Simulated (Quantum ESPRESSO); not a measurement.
Worked example: relaxation of the atoms of Zr (P-1, 2 atoms in the cell) in Quantum ESPRESSO.

Level of theory: revPBE, SSSP 1.1.2 precision (PBE) pseudopotentials (plane waves; Quantum ESPRESSO).

Input:

```fortran
&control
   calculation = 'relax',
   prefix = 'Zr',
   outdir = './tmp/',
   pseudo_dir = './',
/
&system
   ibrav = 0,
   nat = 2,
   ntyp = 1,
   ecutwfc = 50,
   ecutrho = 400,
   occupations = 'smearing',
   smearing = 'marzari-vanderbilt',
   degauss = 0.0073499,
   input_dft = 'revpbe',
/
&electrons
   conv_thr = 1.0d-9,
   mixing_beta = 0.5,
/
&ions
   upscale = 10,
/
ATOMIC_SPECIES
Zr    91.2240  Zr_pbe_v1.uspp.F.UPF
CELL_PARAMETERS angstrom
   3.2674110000     0.0000000000     0.0000000000
  -1.6337060000     2.8296610000     0.0000000000
   0.0000000000     0.0000000000     5.2172180000
ATOMIC_POSITIONS angstrom
Zr   -0.0058637038    1.8945231217    1.3054001158
Zr    1.6395687038    0.9351378783    3.9118178842
K_POINTS automatic
9 9 5  0 0 0
```

Output, abridged:

```
     Self-consistent Calculation

     iteration #  1     ecut=    50.00 Ry     beta= 0.50

     Threshold (ethr) on eigenvalues was too large:
     Diagonalizing with lowered threshold

     negative rho (up, down):  1.230E-01 0.000E+00

     total energy              =    -198.35165301 Ry
     estimated scf accuracy    <       0.03643009 Ry

     iteration #  2     ecut=    50.00 Ry     beta= 0.50

     negative rho (up, down):  1.245E-01 0.000E+00

     total energy              =    -198.35443333 Ry
     estimated scf accuracy    <       0.00337430 Ry

     iteration #  3     ecut=    50.00 Ry     beta= 0.50

     negative rho (up, down):  1.252E-01 0.000E+00

     total energy              =    -198.35483293 Ry
     estimated scf accuracy    <       0.00024582 Ry

   [... 3 blocks of this kind left out ...]

     iteration #  7     ecut=    50.00 Ry     beta= 0.50

     negative rho (up, down):  1.251E-01 0.000E+00

     total energy              =    -198.35486764 Ry
     estimated scf accuracy    <       0.00000002 Ry

     iteration #  8     ecut=    50.00 Ry     beta= 0.50

     negative rho (up, down):  1.250E-01 0.000E+00
     End of self-consistent calculation

     Number of k-points >= 100: set verbosity='high' to print the bands.

     the Fermi energy is    13.6792 ev

!    total energy              =    -198.35486765 Ry
     estimated scf accuracy    <          5.5E-10 Ry
     smearing contrib. (-TS)   =      -0.00023175 Ry
     internal energy E=F+TS    =    -198.35463590 Ry

     convergence has been achieved in   8 iterations

     negative rho (up, down):  1.250E-01 0.000E+00

     Forces acting on atoms (cartesian axes, Ry/au):

     atom    1 type  1   force =     0.00050430   -0.00068523   -0.00023655
     atom    2 type  1   force =    -0.00050430    0.00068523    0.00023655

     Total force =     0.001249     Total SCF correction =     0.000051

     BFGS Geometry Optimization
     Energy error            =      1.6E-06 Ry
   [... lines left out ...]

     bfgs converged in   1 scf cycles and   0 bfgs steps
     (criteria: energy <  1.0E-04 Ry, force <  1.0E-03 Ry/Bohr)

     End of BFGS Geometry Optimization

     Final energy             =    -198.3548676502 Ry
Begin final coordinates

ATOMIC_POSITIONS (angstrom)
Zr              -0.0058637038        1.8945231217        1.3054001158
Zr               1.6395687038        0.9351378783        3.9118178842
End final coordinates

   JOB DONE.
```

The run met its convergence criteria at the starting geometry: the forces on the displaced atoms were already below the threshold of 1.0E-03 Ry/Bohr, so no step was taken. The final coordinates are therefore still the displaced ones, not the ideal hcp sites (P6_3/mmc), where the forces vanish by symmetry. A tighter force threshold is needed to relax the atoms back.

Summary of the result:
Free energy E − TS: -2698.7555 eV
Fermi level (on the code's own zero): 13.68 eV
Largest force (vector length): 0.023 eV/Å
Relaxation steps: 0

The starting cell comes from a database of computed structures (which also holds hypothetical and non-ambient phases and stackings), without a prior relaxation at this level. Its lattice was rescaled by a random factor within 2.5 % of one. For this run, on top of that: atoms moved at random.

Cost on one core of a shared machine: roughly 50 s.
